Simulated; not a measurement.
## BeO: strain tensor (xx, yy, zz, yz, xz, xy) = (−0.11, +1.32, −0.10, +0.21, −0.32, −1.08) %

Take BeO in the wurtzite structure (space group P6_3mc, No. 186; a = 2.712 Å, c = 4.405 Å) as the base. Axes: x lies along a and z along c of the hexagonal cell.

The change: the symmetric strain tensor [-0.0011 -0.0107 -0.0032; -0.0107 0.0132 0.0021; -0.0032 0.0021 -0.0010]; the atoms relax in the strained cell.

Computed with DFT with PBE, PAW potentials and a 420 eV plane-wave cutoff, scalar-relativistic without spin-orbit coupling. k-mesh 14×14×8 (Γ-centred); smearing 0.05 eV (Fermi–Dirac).

```json
[
 {"quantity": "space group", "base": "P6_3mc (No. 186)", "changed": "P1 (No. 1)", "shift": "–"},
 {"quantity": "shortest interatomic distance", "base": "1.656 Å", "changed": "1.653 Å", "shift": "-0.003 Å"},
 {"quantity": "energy relative to the base (free energy F)", "base": "0 meV/atom", "changed": "+3.1 meV/atom", "shift": "+3.1 meV/atom"},
 {"quantity": "pressure (mean of the normal stresses, compression positive)", "base": "0.00 GPa", "changed": "-2.22 GPa", "shift": "-2.214 GPa"},
 {"quantity": "band gap", "base": "7.45 eV", "changed": "7.31 eV", "shift": "-0.147 eV"},
 {"quantity": "gap character", "base": "direct at Γ", "changed": "direct at Γ", "shift": "–"},
 {"quantity": "valence-band top at Γ (three highest levels, from the VBM)", "base": "0.00, -0.04, -0.04 eV", "changed": "0.00, -0.02, -0.15 eV", "shift": "–"},
 {"quantity": "stress (xx, yy, zz, yz, xz, xy; compression positive)", "base": "–", "changed": "(-0.93, -5.16, -0.56, -0.59, 0.87, 3.16) GPa", "shift": "–"}
]
```

Gaps are Kohn–Sham eigenvalue differences; semilocal functionals usually give less than the measured gap. No phonon test of stability was made. k-point labels follow each cell's own Brillouin zone.
